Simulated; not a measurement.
Cubic perovskite BaZrO3 was calculated with HSE06 (plane waves, PAW).

Run with plane-wave cutoff 460 eV, 6×6×6 k mesh, Fermi–Dirac smearing 0.01 eV, scalar-relativistic PAW data made under PBE.

The cell is scaled about its equilibrium volume:

```tsv
V (Å³/atom)	P (GPa)	direct gap at Γ (eV)	smallest gap on the k mesh (eV)
13.997	9.45	5.056	4.847
14.366	4.41	5.023	4.782
14.686	0.54	4.989	4.725
15.103	-3.87	4.940	4.649
15.471	-7.25	4.891	4.582
```

The fundamental gap (4.72 eV at the equilibrium volume, on the SCF mesh) lies elsewhere than Γ–Γ.

Measured, for comparison: band gap 5.3 eV (temperature not stated, not corrected to a static lattice, first of three measured values (5.3, 4.86, 4.8); as tabulated in Lindman et al. (2015), arXiv:1503.06612).

Spin–orbit coupling is not included.

The program is an electronic-structure code.
